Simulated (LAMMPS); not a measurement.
One set-up with several potentials: a periodic row of edge dislocations in Cu (fcc), 140 Å apart on the (111) plane, under a shear stress of 200 MPa at 300 K.

Interatomic potentials used:
- EAM-type AlCu.adp: classical MD, pair style adp, file AlCu.adp (LAMMPS); Apostol and Mishin, Phys Rev B 83, 054116 (2011)
- EAM-type CuNi.eam.alloy: classical MD, pair style eam/alloy, file CuNi.eam.alloy (LAMMPS); Onat and Durukanoglu, J Phys Cond Matt, 26, 035404 (2014)
- EAM-type CuZr_mm.eam.fs: classical MD, pair style eam/fs, file CuZr_mm.eam.fs (LAMMPS)
- EAM-type Cu_mishin1.eam.alloy: classical MD, pair style eam/alloy, file Cu_mishin1.eam.alloy (LAMMPS); Mishin, Phys Rev B, 63, 224106 (2001)
- EAM-type Cu_zhou.eam.alloy: classical MD, pair style eam/alloy, file Cu_zhou.eam.alloy (LAMMPS); Zhou et al, Acta Mater, 49, 4005 (2001)
- EAM-type smf7: classical MD, pair style eam, the elements' _smf7.eam files (smf7) (LAMMPS); Foiles, Phys Rev B 32, 7685 (1985)
- EAM-type universal-3 set of Foiles, Baskes and Daw: classical MD, pair style eam, the elements' _u3.eam files (universal-3 set of Foiles, Baskes and Daw) (LAMMPS); Foiles et al, Phys Rev B, 33, 7983 (1986)

```json
[
 {"potential": "EAM-type AlCu.adp", "speed": "1523 ± 4 m/s", "drag": "3.4e-5 Pa s"},
 {"potential": "EAM-type CuNi.eam.alloy", "speed": "1482 ± 5 m/s", "drag": "3.5e-5 Pa s"},
 {"potential": "EAM-type CuZr_mm.eam.fs", "speed": "1382 ± 5 m/s", "drag": "3.7e-5 Pa s"},
 {"potential": "EAM-type Cu_mishin1.eam.alloy", "speed": "1523 ± 6 m/s", "drag": "3.4e-5 Pa s"},
 {"potential": "EAM-type Cu_zhou.eam.alloy", "speed": "1467 ± 3 m/s", "drag": "3.5e-5 Pa s"},
 {"potential": "EAM-type smf7", "speed": "1449 ± 4 m/s", "drag": "3.5e-5 Pa s"},
 {"potential": "EAM-type universal-3 set of Foiles, Baskes and Daw", "speed": "1437 ± 3 m/s", "drag": "3.6e-5 Pa s"}
]
```

Caution: at such speeds drag grows with speed, so τ b / v is not the low-speed coefficient.

Errors shown are sampling errors alone.
